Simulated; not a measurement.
**KI: response to strain**

Base system: KI in the rock salt structure (space group Fm-3m, No. 225).

```yaml
crystal:
  lattice:
    - [0.00000, 3.59121, 3.59121]
    - [3.59121, 0.00000, 3.59121]
    - [3.59121, 3.59121, 0.00000]
  atoms:
    - { symbol: K, position: [0.00000, 0.00000, 0.00000] }
    - { symbol: I, position: [0.50000, 0.50000, 0.50000] }
```

Cartesian axes are those of the cell as printed.

Strains are applied to the cell and any free atomic positions relax; under biaxial strain the out-of-plane vector relaxes too.

Calculations: Kohn–Sham DFT with the PBE functional, run with PAW and 420 eV plane waves, spin-orbit coupling left out.

| biaxial strain, plane normal [001], relaxed out of plane (%) | out-of-plane strain (%) |
|---|---|
| -3 | 0.98 |
| -2.5 | 0.81 |
| -2 | 0.65 |
| -1.5 | 0.48 |
| -1 | 0.32 |
| -0.5 | ? |
| 0 | 0.00 |

Question: Fit ε⊥ = −νε + γε² (strains in %) to the rows shown and predict the withheld row.

Answer: Least squares on the printed values gives ν = 0.32 (the biaxial Poisson response) and γ = 0.003 (largest residual 0.00 %); this predicts 0.16 %, and the run gives 0.16 %, in agreement.

No phonon test of stability was made.
